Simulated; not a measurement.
The parent structure is Ga₂Pt in the cubic Laves (MgCu2 type) structure (space group Fd-3m, No. 227; a = 7.328 Å; a hypothetical phase, not in the database extracts checked).

(Cell as relaxed with PBE.)

Levels (PAW): PBE (420 eV, without spin-orbit coupling); PBEsol (420 eV, scalar-relativistic without spin-orbit coupling).

Each level relaxes its own structure.

```tsv
quantity	PBE	PBEsol
volume per atom	16.40 Å³	?
lattice parameter a	13.848 bohr	?
band gap	zero	?
```

Question: Given the PBE results, estimate those of PBEsol.

Answer: 
- volume per atom, PBEsol: 15.51 Å³
- lattice parameter a, PBEsol: 13.593 bohr
- band gap, PBEsol: zero

PBE's volume per atom lies 0.89 Å³ above PBEsol's (5.7 %); PBE's lattice parameter a lies 0.255 bohr above PBEsol's (1.9 %); the two agree on the band gap. Neither level is exact; PBEsol is the comparison here, not a measurement.

Stability against distortions was not tested. The final runs are not spin-polarised.
